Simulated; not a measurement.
Some atoms of an NVE trajectory of composition Si3Ge, cell Si48Ge16, held well above this temperature first [in the run: it was liquid; mean temperature 1907 K (target 2000 K); density 3.08 g/cm³; mean pressure -0.5 GPa against a target of 0]; time step 2.0 fs, velocity Verlet. These are PBE (plane waves, PAW) values and carry that method's errors. On the run's last frame a denser k-mesh moved the forces by 0.083 eV/Å rms, the static pressure by 0.15 GPa and the free energy by 5 meV/atom, which is about how far such values are converged.

```json
[
 {"atom": "Si2", "mass (u)": "28.085", "x y z (Å)": "8.76160 10.55481 6.17368", "v (Å/fs)": "0.000394 0.003220 0.005125", "F (eV/Å)": "-0.0411 0.6098 0.8976"},
 {"atom": "Si6", "mass (u)": "28.085", "x y z (Å)": "6.77240 1.12669 10.50280", "v (Å/fs)": "-0.010728 -0.002546 0.015594", "F (eV/Å)": "-0.4052 -0.4036 0.1582"},
 {"atom": "Si7", "mass (u)": "28.085", "x y z (Å)": "8.28360 10.38053 0.99415", "v (Å/fs)": "0.015931 0.002084 0.000594", "F (eV/Å)": "-0.0659 0.2391 -0.9563"},
 {"atom": "Si18", "mass (u)": "28.085", "x y z (Å)": "6.19474 -6.61827 -4.79136", "v (Å/fs)": "-0.008380 -0.010021 0.000585", "F (eV/Å)": "0.3191 0.5034 0.4067"},
 {"atom": "Si42", "mass (u)": "28.085", "x y z (Å)": "7.87308 4.60652 8.65449", "v (Å/fs)": "0.001868 0.000183 0.002648", "F (eV/Å)": "-0.6372 -0.8349 -0.7485"},
 {"atom": "Ge59", "mass (u)": "72.630", "x y z (Å)": "6.88649 17.96456 1.48377", "v (Å/fs)": "0.002638 0.002860 -0.004071", "F (eV/Å)": "-0.3232 -0.3302 -0.9118"}
]
```

Question: Give their positions one step later.

Answer: x' = x + vΔt + FΔt²/(2m), with 1 eV/(Å·u) = 0.0096485 Å/fs².
```csv
atom,x' y' z' (Å)
Si2,8.76236 10.56167 6.18455
Si6,6.75067 1.12132 10.53409
Si7,8.31542 10.38487 0.99468
Si18,6.17820 -6.63797 -4.78991
Si42,7.87637 4.60631 8.65927
Ge59,6.89168 17.97019 1.47539
```
